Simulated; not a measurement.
Consider Zr in the hcp (Mg type) structure (space group P6_3/mmc, No. 194; relaxed with 0.1 eV smearing).

```xyz
2
Lattice="3.2304 0.0000 0.0000 -1.6152 2.7976 0.0000 0.0000 0.0000 5.1788" Properties=species:S:1:pos:R:3 pbc="T T T"
Zr     1.6152     0.9325     3.8841
Zr     0.0000     1.8651     1.2947
```

Cartesian axes are those of the cell as printed.

Calculations: plane-wave PAW DFT at the PBE level (unnamed code 420 eV), spin-orbit coupling left out.

Modification: uniaxial strain ε_xx = −1.50 %, all other strain components held at zero, atoms relaxed at fixed cell.

Problem. What does the calculation give for the largest internal atomic displacement and stress after the change?

Solution. The largest internal atomic displacement comes out as 0.019 Å; the stress (xx, yy, zz, yz, xz, xy; compression positive) is (2.1, 1.1, 1.0, 0.0, 0.0, 0.0) GPa.

No phonon test of stability was made. The final runs are not spin-polarised.
